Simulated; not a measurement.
The starting structures come from a database of crystals and need not be the phases stable at ambient conditions.

Crystal: HgTe (P3_121, not sure to be the ambient phase, 6 atoms a cell, 30.3 Å³ an atom); both levels run on this one cell.

Complex bands along the normal of (001) by the program (plane waves, PAW, no spin-orbit coupling). r2SCAN gives a gap of 0.60 eV and a slowest mid-gap decay of 0.112 1/Å.

Problem. What does PBE give on the same cell, and what does that do to the current through 2 nm?

Solution. Gap 0.42 eV, κ = 0.094 1/Å. The mid-gap transmission through 2 nm changes by exp(2 × 20 × (0.112 − 0.094)) = a factor of 2.1 against r2SCAN.

The program is a quantum-chemistry and plane-wave code.
